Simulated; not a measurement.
BeSe: response to strain

Consider BeSe in the zinc blende structure (space group F-43m, No. 216; a = 5.178 Å). Axes: x, y, z lie along the cube axes.

Strains are applied to the cell and any free atomic positions relax; under biaxial strain the out-of-plane vector relaxes too; under stress the whole cell relaxes.

Method: PBE, without spin-orbit coupling.

Notes on the quantities. pressure: mean of the normal stresses, compression positive.

| variant | pressure | shortest interatomic distance | space group | electron mass |
|---|---|---|---|---|
| base | 0.00 GPa | 4.237 bohr | F-43m (No. 216) | 0.90 mₑ along k, 0.27 mₑ across (at X) |
| biaxial strain −1.60 %, plane normal [001], relaxed out of plane | ___ | 4.209 bohr | I-4m2 (No. 119) | 0.87 mₑ along k, 0.27 mₑ across (at X) |
| biaxial strain −1.21 %, plane normal [001], relaxed out of plane | ___ | 4.216 bohr | I-4m2 (No. 119) | 0.87 mₑ along k, 0.27 mₑ across (at X) |
| biaxial strain −0.62 %, plane normal [001], relaxed out of plane | 0.59 GPa | 4.226 bohr | I-4m2 (No. 119) | 0.91 mₑ along k, 0.27 mₑ across (at X) |
| biaxial strain +0.66 %, plane normal [111], relaxed out of plane | -0.78 GPa | 4.237 bohr | R3m (No. 160) | – |
| isotropic strain +2.00 % | -3.98 GPa | 4.322 bohr | F-43m (No. 216) | 0.93 mₑ along k, 0.28 mₑ across (at X) |
| isotropic strain +4.52 % | ___ | 4.428 bohr | F-43m (No. 216) | 0.99 mₑ along k, 0.29 mₑ across (at X) |
| uniaxial strain ε_yy = +4.02 % | -2.75 GPa | 4.294 bohr | I-4m2 (No. 119) | 0.90 mₑ along k, 0.28 mₑ across (at X) |
| uniaxial stress, 5 GPa tension along z | – | ___ | I-4m2 (No. 119) | 0.86 mₑ along k, 0.28 mₑ across (at X) |
| uniaxial stress, 1 GPa compression along z | – | 4.231 bohr | I-4m2 (No. 119) | 0.88 mₑ along k, 0.27 mₑ across (at X) |

Some entries are withheld; estimate them.


- biaxial strain −1.60 %, plane normal [001], relaxed out of plane, pressure: 1.57 GPa
- biaxial strain −1.21 %, plane normal [001], relaxed out of plane, pressure: 1.17 GPa
- isotropic strain +4.52 %, pressure: -7.69 GPa
- uniaxial stress, 5 GPa tension along z, shortest interatomic distance: 4.273 bohr

The levels and masses belong to the bands next to the band gap. Masses are band curvatures over ±0.01 Å⁻¹ around the edge. Along k means along the line from Γ to the band edge. Beyond what the load breaks, stability against distortions was not tested.
